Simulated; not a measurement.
The reference is Cs₂AgBiBr₆ (space group Fm-3m, No. 225; a = 11.479 Å). Axes: x, y, z lie along the cube axes.

The change: biaxial strain −1.50 %, plane normal [001], relaxed out of plane (Cartesian); in-plane vectors clamped, the third vector and the atoms free.

Calculations: PBE, no SOC.

### Question
Give the band edges at the high-symmetry points of the new zone, measured from its valence-band maximum.

### Answer
```csv
point,valence edge (eV),conduction edge (eV)
Γ,-0.54,2.17
X,0.00,2.65
P,-0.05,2.58
N,-1.14,1.23
M,-0.22,2.64
S,-0.40,2.10
S₀,-0.40,2.10
R,-0.22,2.48
G,-0.22,2.48
```

The gap is 1.23 eV, indirect, X → N.

With Bi present, leaving out spin-orbit coupling can change the band edges. No phonon test of stability was made. k-point labels follow each cell's own Brillouin zone.
